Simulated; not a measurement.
Input:

```yaml
crystal:
  lattice:
    - [3.09566, 0.00000, 0.00000]
    - [1.54783, 2.68092, 0.00000]
    - [0.00000, 0.00000, 19.42402]
  atoms:
    - { symbol: Mo, position: [0.33333, 0.33333, 0.00000] }
    - { symbol: Mo, position: [0.66667, 0.66667, 0.67648] }
    - { symbol: Mo, position: [0.66667, 0.66667, 0.32352] }
    - { symbol: S, position: [0.66667, 0.66667, 0.08143] }
    - { symbol: S, position: [0.66667, 0.66667, 0.91857] }
    - { symbol: S, position: [0.33333, 0.33333, 0.75792] }
    - { symbol: S, position: [0.33333, 0.33333, 0.24208] }
    - { symbol: S, position: [0.33333, 0.33333, 0.40494] }
    - { symbol: S, position: [0.33333, 0.33333, 0.59506] }
```

No spin polarisation. The cell is a hypothetical three-layer stacking of MoS₂, compressed by 2.4 % along both in-plane directions, with its height and atoms relaxed.

All numbers come from r2SCAN+rVV10, no spin-orbit coupling. k-mesh 12×12×2 (Γ-centred); smearing 0.05 eV (Fermi–Dirac).

Estimate the hole mass (principal values).

0.83, 1.1, 1.1 mₑ.

What electron mass (principal values) does the calculation give?

0.55, 0.55, 0.72 mₑ.

What width of the top valence band does the calculation give?

1.44 eV.

Effective masses come from finite differences of ±0.01 Å⁻¹. Relaxations keep the symmetry of their start, so a distortion to a lower symmetry or another phase is not found.
